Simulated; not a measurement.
Start of a relaxation of (Si)7/(AlP)7 zinc blende (110) superlattice on Si -3.0%:

```
CELL_PARAMETERS angstrom
      3.75297     0.00000     0.00000
      0.00000     5.30333     0.00000
      0.00000     0.00000    27.82039
ATOMIC_POSITIONS crystal
  Si 0.00000 0.00000 0.00000
  Si 0.50000 0.25000 0.00000
  Si 0.50000 0.50000 0.07100
  Si 0.00000 0.75000 0.07100
  Si 0.00000 0.00000 0.14199
  Si 0.50000 0.25000 0.14199
  Si 0.50000 0.50000 0.21299
  Si 0.00000 0.75000 0.21299
  Si 0.00000 0.00000 0.28399
  Si 0.50000 0.25000 0.28399
  Si 0.50000 0.50000 0.35498
  Si 0.00000 0.75000 0.35498
  Si 0.00000 0.00000 0.42598
  Si 0.50000 0.25000 0.42598
  Al 0.50000 0.50000 0.49741
  P  0.00000 0.75000 0.49741
  Al 0.00000 0.00000 0.56927
  P  0.50000 0.25000 0.56927
  Al 0.50000 0.50000 0.64113
  P  0.00000 0.75000 0.64113
  Al 0.00000 0.00000 0.71299
  P  0.50000 0.25000 0.71299
  Al 0.50000 0.50000 0.78485
  P  0.00000 0.75000 0.78485
  Al 0.00000 0.00000 0.85671
  P  0.50000 0.25000 0.85671
  Al 0.50000 0.50000 0.92857
  P  0.00000 0.75000 0.92857
```

Level of theory: PBE (plane waves to 420 eV, PAW). Spin–orbit coupling is left out. Its k-point mesh 6×5×1, Fermi–Dirac width 0.01 eV.

Held fixed: cell quantities a, b, angles; free forces relaxed under 0.02 eV/Å.

Task: What does it relax into, and how much energy is released?

Result: The energy falls by 0.398 eV, and the end has space group Pmm2, which the start had and the run cannot lower.

```
CELL_PARAMETERS angstrom
      3.75297     0.00000     0.00000
      0.00000     5.30333     0.00000
      0.00000     0.00000    27.79852
ATOMIC_POSITIONS crystal
  Si 0.00000 0.98321 0.00106
  Si 0.50000 0.23913 0.00066
  Si 0.50000 0.47131 0.07217
  Si 0.00000 0.72807 0.07078
  Si 0.00000 0.97208 0.14188
  Si 0.50000 0.22885 0.14258
  Si 0.50000 0.47201 0.21299
  Si 0.00000 0.72911 0.21299
  Si 0.00000 0.97208 0.28410
  Si 0.50000 0.22885 0.28340
  Si 0.50000 0.47131 0.35381
  Si 0.00000 0.72807 0.35520
  Si 0.00000 0.98321 0.42492
  Si 0.50000 0.23913 0.42532
  Al 0.50000 0.50672 0.49663
  P  0.00000 0.77216 0.49683
  Al 0.00000 0.01991 0.56860
  P  0.50000 0.27999 0.56984
  Al 0.50000 0.51910 0.64141
  P  0.00000 0.78001 0.64074
  Al 0.00000 0.01851 0.71299
  P  0.50000 0.27929 0.71299
  Al 0.50000 0.51910 0.78457
  P  0.00000 0.78001 0.78524
  Al 0.00000 0.01991 0.85738
  P  0.50000 0.27999 0.85614
  Al 0.50000 0.50672 0.92935
  P  0.00000 0.77216 0.92915
```
